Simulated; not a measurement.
Consider Sb in the A7 type structure (space group R-3m, No. 166; a = 4.329 Å, c = 11.350 Å (hexagonal axes); layered).

Structures relaxed with r2SCAN+rVV10/PAW, no spin-orbit coupling, earlier PAW set.

Base:

Simulated powder pattern, Cu Kα1, λ = 1.54056 Å (kinematic, ideal powder, no thermal factors, no anomalous dispersion; the 14 strongest lines at most, above 2 %, up to 2θ = 90°):

```tsv
2θ (°)	I/Imax (%)	hkl
23.50	5.5	(003)
28.51	100	(012)
39.81	35	(104)
41.70	37	(110)
46.74	6.7	(015)
48.06	5.3	(006)
51.29	19	(202)
59.01	11	(024)
62.34	5.0	(107)
65.48	12	(116)
68.16	16	(122)
74.84	11	(214)
76.11	6.1	(300)
89.97	5.5	(119)
```

One thing is altered: full substitution Sb → V, then cell and atoms are relaxed.

Question: Predict the new powder pattern.

Answer: 
Simulated powder pattern, Cu Kα1, λ = 1.54056 Å (kinematic, ideal powder, no thermal factors, no anomalous dispersion; the 14 strongest lines at most, above 2 %, up to 2θ = 90°):

```csv
2θ (°),I/Imax (%),hkl
39.77,100,(101)
46.80,20,(003)
48.44,54,(012)
65.74,19,(110)
75.95,12,(104)
79.66,11,(021)
84.53,18,(113)
85.74,8.6,(202)
```

The indices refer to each structure's own conventional cell; one index is shown for lines that coincide.

No phonon test of stability was made. As relaxed here, V is a hypothetical phase, not in the database extracts checked. Seeded moments were not kept for Sb → V. All final runs are without spin polarisation. V changed shape or symmetry markedly on relaxing and may have left the parent's structure type.
